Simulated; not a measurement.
# Effect of Li interstitial (started 2.00 Å from the nearest host atom), symmetric start on KTaO3

The reference is a 15-atom supercell of KTaO₃ in the cubic perovskite structure (space group Pm-3m, No. 221; a = 3.9901 Å) at its relaxed geometry.

The change: one Li atom is added in an open site, starting 2.00 Å from the nearest host atom, atoms relaxed at fixed cell.

Level of theory: r2SCAN (PAW; 500 eV plane waves; no SOC). Settings: 4×5×5 k-points, 0.01 eV Fermi–Dirac smearing.

```csv
quantity,base,changed,shift
pressure,0.0 GPa,5.9 GPa,+5.9 GPa
largest displacement of a host atom from its site in the perfect cell,–,0.29 Å,–
final site of the added atom,–,4 O at 1.93 Å (square planar),–
```

Cost of the whole job for the changed cell (relaxation, final SCF and bands): roughly 14 core-minutes.

The magnetic state is the one reached from the starting moments; the real material's order can differ, and small cells can't hold many antiferromagnetic ones. The cell is small, so the values are those of an ordered compound at a high defect concentration; dilute-limit values will differ. A case with no gap was solved on a k-mesh chosen for an insulator, which is coarse for it. The defect started on the symmetric site and kept its symmetry, so it may sit on a saddle. Seeded moments were not kept for Li interstitial (started 2.00 Å from the nearest host atom). No Hubbard U is applied, and correlation can decide whether such a compound is a metal. The defect cell is spin-polarised and ends with 0.0 μB.
